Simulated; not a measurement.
Start from Be in the hcp (Mg type) structure (space group P6_3/mmc, No. 194; relaxed with 0.1 eV smearing).

```
CELL_PARAMETERS angstrom
      2.26274     0.00000     0.00000
     -1.13137     1.95959     0.00000
      0.00000     0.00000     3.56641
ATOMIC_POSITIONS crystal
  Be 0.66667 0.33333 0.75000
  Be 0.33333 0.66667 0.25000
```

Cartesian axes are those of the cell as printed.

Calculations: PBE, scalar-relativistic without spin-orbit coupling.

Before the change:

| Item | Value |
|---|---|
| Shortest interatomic distance | 2.211 Å |

Now apply this change: uniaxial strain ε_xx = −3.00 %, all other strain components held at zero, atoms relaxed at fixed cell.

### Question
What does the calculation give for the shortest interatomic distance and energy relative to the base after the change?

### Answer
The shortest interatomic distance decreases by 0.016 Å (2.211 Å → 2.195 Å); the energy rises by 7.7 meV/atom.

Whether these cells are dynamically stable was not tested.
